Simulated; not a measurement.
Results of PBE-D3(BJ) (plane waves, PAW) for fluorite SrF₂.

Input:

Input:
```yaml
crystal:
  lattice:
    - [0.0, 2.8490213875, 2.8490213875]
    - [2.8490213875, 0.0, 2.8490213875]
    - [2.8490213875, 2.8490213875, 0.0]
  atoms:
    - { symbol: Sr, position: [0.0, 0.0, 0.0] }
    - { symbol: F, position: [0.25, 0.25, 0.25] }
    - { symbol: F, position: [0.75, 0.75, 0.75] }
basis:
  ecutwfc: 520
  ecutrho_ratio: 4
  xc_grid: 2
kpoints:
  mp_grid: { grid: [10, 10, 10] }
hamiltonian:
  xc: pbe
  dispersion: d3bj
  pseudopotentials: { kind: paw }
scf:
  occupations: { method: fermi_dirac, width: 0.01 }
  convergence: { dr2_threshold: 0.0000000003 }
output:
  forces: true
  stress: true
  eigenvalues: true
```

Question: How many irreducible k-points, plane waves at Γ does the program set up, and what pressure does the run end with?

Answer: 47 irreducible k-points, 1243 plane waves at Γ; P = 4.85 GPa, so the cell is compressed on average and its volume would grow at this level.

From the output:

```
Crystal: 3 atoms, lattice volume = 46.251 Å³
Basis set: ecut = 520 eV, 1243 PW (Γ), exchange–correlation on 60×60×60 points (8 copies of the dense FFT grid, shifted against one another)
Bands: 16, of which v1, the nominal top of the filled ones, is band 12 counted from 1 (11 counted from 0)
Symmetry: 48 space group operations
Space group: Fm-3m (ITA 225), of the structure as read, at distance tolerance 3.6e-5 Å
k-points: 47 of 1000
Functional: x = pbe(κ = 0.804, μ = 0.2195149727645171), c = pbe(β = 0.06672455060314922)
SCF iter   1: F=—  HF=-5167.588916 eV  |F-HF|=—  |Δ(HF+E_count)|=         —  Δρ=9.73e-4  dr2=1.30e-4
SCF iter   2: F=—  HF=-5167.591143 eV  |F-HF|=—  |Δ(HF+E_count)|=   2.23e-3  Δρ=7.63e-4  dr2=1.93e-4
  ...
SCF iter   7: F=—  HF=-5167.591037 eV  |F-HF|=—  |Δ(HF+E_count)|=   3.17e-7  Δρ=3.40e-6  dr2=6.27e-9
SCF iter   8: F=-5167.591037 eV  HF=-5167.591037 eV  |F-HF|=1.95e-10  |Δ(HF+E_count)|=   1.81e-9  Δρ=7.71e-7  dr2=2.26e-10
SCF 1 converged in 8 iterations: F = -5167.591037 eV  dr2 = 2.26e-10
SCF converged after 8 iterations
Free energy (F): -5167.591037 eV
Internal energy: -5167.591037 eV  (E = F + TS)
E sigma→0 (E₀):  -5167.591037 eV
Fermi energy:    7.230568 eV
--- Forces (eV/Å), atoms counted from 1 ---
  atom   1  Sr    -0.00000000     0.00000000     0.00000000
  atom   2  F      0.00000000     0.00000000     0.00000000
  atom   3  F     -0.00000000     0.00000000     0.00000000
--- Stress (GPa, compression-positive) ---
        4.846468       0.000000      -0.000000
       -0.000000       4.846468      -0.000000
       -0.000000      -0.000000       4.846468
  P = ⅓ Tr σ = 4.8465 GPa (48.465 kbar)
```

The cell is one volume of an energy–volume scan, off the minimum.
